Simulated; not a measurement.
Start from Ba in the bcc (W type) structure (space group Im-3m, No. 229; a = 5.0241 Å; relaxed with 0.1 eV smearing). Axes: x, y, z lie along the cube axes.

Structures relaxed with plane-wave PAW DFT at the PBE level (unnamed code 420 eV), without spin-orbit coupling.

Base:

Simulated powder pattern, Cu Kα1, λ = 1.54056 Å (kinematic, ideal powder, no thermal factors, no anomalous dispersion; the 10 strongest lines at most, above 2 %, up to 2θ = 90°):

```csv
2θ (°),I/Imax (%),hkl
25.04,100,(110)
35.71,20,(200)
44.12,44,(211)
51.40,14,(220)
58.00,19,(310)
64.16,4.7,(222)
70.01,22,(321)
75.65,2.2,(400)
81.15,11,(411)
86.57,6.5,(420)
```

After one change:

Simulated powder pattern, Cu Kα1, λ = 1.54056 Å (kinematic, ideal powder, no thermal factors, no anomalous dispersion; the 10 strongest lines at most, above 2 %, up to 2θ = 90°):

```tsv
2θ (°)	I/Imax (%)
25.00	100
25.38	48
35.09	10
36.20	19
43.80	22
44.50	42
51.30	14
69.53	11
70.39	11
70.91	10
```

### Question
Which of these changes matches the shifts?
A. tensor shear ε_xy = +1.76 %
B. tensor shear ε_yz = +0.62 %
C. biaxial strain −1.31 %, plane normal [001], relaxed out of plane
D. uniaxial strain ε_yy = +0.44 %

### Answer
C, biaxial strain −1.31 %, plane normal [001], relaxed out of plane. Its volume per atom is 62.82 Å³ against 63.41 Å³, and its space group is I4/mmm (No. 139).

Whether these cells are dynamically stable was not tested.
